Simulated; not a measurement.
This input is the reference run, TiC in the rock salt structure (space group Fm-3m, No. 225), computed with PBE (PAW, scalar-relativistic without spin-orbit coupling):

Input:
```yaml
crystal:
  lattice:
    - [0, 2.1665170462, 2.1665170462]
    - [2.1665170462, 0, 2.1665170462]
    - [2.1665170462, 2.1665170462, 0]
  atoms:
    - { symbol: C, position: [0, 0, 0] }
    - { symbol: Ti, position: [0.5, 0.5, 0.5] }
basis: { ecutwfc: 420, ecutrho_ratio: 4, xc_grid: 2, fft_grid_basis: typed }
kpoints: { mp_grid: { grid: [18, 18, 18] } }
hamiltonian:
  xc: pbe
  dispersion: none
  pseudopotentials: { kind: paw }
scf: { occupations: { method: fermi_dirac, width: 0.05 }, convergence: { dr2_threshold: 0.0000000002 } }
output: { forces: true, stress: true }
```

Write the input for this change: a free-standing slab of 4 layers (8 atoms, 2 a layer) is cut normal to the z axis, with 15 Å of vacuum and the in-plane cell held at bulk.


Input:
```yaml
crystal:
  lattice:
    - [3.0639177898, 0, 0]
    - [0, 3.0639177898, 0]
    - [0, 0, 21.4995511386]
  atoms:
    - { symbol: C, position: [0.25, -0.25, 0.3488444922] }
    - { symbol: Ti, position: [0.75, 0.25, 0.3488444922] }
    - { symbol: C, position: [0.75, -0.75, 0.4496148307] }
    - { symbol: Ti, position: [1.25, -0.25, 0.4496148307] }
    - { symbol: C, position: [1.25, -1.25, 0.5503851693] }
    - { symbol: Ti, position: [1.75, -0.75, 0.5503851693] }
    - { symbol: C, position: [1.75, -1.75, 0.6511555078] }
    - { symbol: Ti, position: [2.25, -1.25, 0.6511555078] }
basis: { ecutwfc: 420, ecutrho_ratio: 4, xc_grid: 2, fft_grid_basis: typed }
kpoints: { mp_grid: { grid: [15, 15, 1] } }
hamiltonian:
  xc: pbe
  dispersion: none
  pseudopotentials: { kind: paw }
scf: { occupations: { method: fermi_dirac, width: 0.05 }, convergence: { dr2_threshold: 0.0000000008 } }
relax: { f_tol: 0.01, max_steps: 50 }
output: { forces: true, stress: true }
checkpoint: { write: state.ck, write_every: 1000 }
```
This is the input that was run; other choices of cell and start would serve too.

Whether these cells are dynamically stable was not tested. All final runs are without spin polarisation.
